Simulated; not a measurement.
Start from Cs in the bcc (W type) structure (space group Im-3m, No. 229; a = 6.157 Å). Axes: x, y, z lie along the cube axes.

Level of theory: PBE (PAW, no spin-orbit coupling).

Now apply this change: a free-standing slab of 5 layers (5 atoms, 1 a layer) is cut normal to [110], with 15 Å of vacuum and the in-plane cell held at bulk; forces were under the threshold from the start, so the atoms kept their bulk positions.

Task: How does this affect the excess energy per area of both faces?

Result: The excess energy per area of both faces (slab less bulk energy over the cell's area: twice a surface energy) comes out as 0.13 J/m².

The excess energy carries the mismatch between the slab's and the bulk's meshes. Whether these cells are dynamically stable was not tested. All final runs are without spin polarisation.
